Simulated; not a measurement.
AlN under load (space group P6_3mc), PBEsol with spin-orbit coupling, rigid bands. Condition of this run: hydrostatic pressure 10 GPa (the target of the relaxation). Band gap 4.47 eV, N_c = 4.81e18 cm⁻³ and N_v = 5.72e19 cm⁻³ at 300 K, conductivity masses along y (a = (3.07, 0.00, 0.00) Å; b = (-1.54, 2.66, 0.00) Å; c = (0.00, 0.00, 4.90) Å) of 0.329 mₑ (electrons) and 3.66 mₑ (holes). Take k_BT = 0.02585 eV.

Problem. A film of it is 8 nm thick, with its normal along the direction named. Estimate the confinement energies in an infinite well.

Solution. ħ²π²/(2m t²) = 0.376 eV·nm²/(m/mₑ × t²) gives 17.9 meV for electrons and 1.61 meV for holes, so the gap would widen to about 4.49 eV. Finite barriers and nonparabolic bands lower this, and with several valleys or bands the heaviest mass along the normal sets the lowest level, not this average.

Problem. Find the intrinsic carrier density and the intrinsic Fermi level.

Solution. n_i = √(N_c N_v) exp(−E_g/2k_BT) = 1.66e19 × exp(−86.45) = 4.7e-19 cm⁻³. The level lies (k_BT/2) ln(N_v/N_c) = 32 meV from mid-gap (positive towards the conduction band). Each 0.1 eV added to the gap lowers n_i by a factor of 6.9.

Problem. What thermal injection velocity √(2k_BT/πm) limits a ballistic channel along the direction named?

Solution. 9.38e6 cm/s for electrons and 2.81e6 cm/s for holes, a ratio of √(m_h/m_e) = 3.34, for dilute carriers.

Rigid bands with the computed gap; masses take one relaxation time for all states.
